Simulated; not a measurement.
## Phonon-limited transport in SnAs (Fm-3m)

Consider the following.

```xyz
2
Lattice="0.0000 2.8567 2.8567 2.8567 0.0000 2.8567 2.8567 2.8567 0.0000" Properties=species:S:1:pos:R:3 pbc="T T T"
Sn     2.8567     2.8567     2.8567
As     0.0000     0.0000     0.0000
```

Calculation: PBEsol, DFPT electron-phonon coupling, linearised Boltzmann equation (plane waves, PAW, scalar-relativistic). Cell: relaxed with this functional, without spin-orbit coupling.

```json
{
  "resistivity at 300 K": "7.8 μΩ·cm",
  "resistivity at 77 K": "1.26 μΩ·cm",
  "electron mean free path at 300 K (weighted by the current that each state carries)": "12.4 nm",
  "electron-phonon coupling λ": "0.47",
  "transport coupling λ_tr": "0.51",
  "logarithmic_mean_phonon_energy": "13.8 meV",
  "density of states at the Fermi level": "0.32 states/(eV·spin·cell)",
  "drude_plasma_energy": "8.7 eV",
  "Hall coefficient at 300 K": "-18.6 ×10⁻¹¹ m³/C"
}
```

A metal at this level (no band gap). Only scattering by harmonic phonons is included (no impurities, grain boundaries, electron-electron scattering or thermal expansion). Spin-orbit coupling is left out. The self-energy correction of the phonons between q points moved λ by 4 %. The squared frequency of the phonon mode least converged on the k mesh is uncertain by 14 %. Halving the electron mesh (24x24x24) moves the resistivity by up to 10 % at 300 K, the mean free path by up to 6 %, the coupling by up to 4 %. Smearing 0.20 eV; phonons on a 4x4x4 q mesh, which this run doesn't test and which matters most at low temperature.

Formula and space group known from diffraction (Crystallography Open Database), not checked to be the room-temperature form: SnAs (Fm-3m).
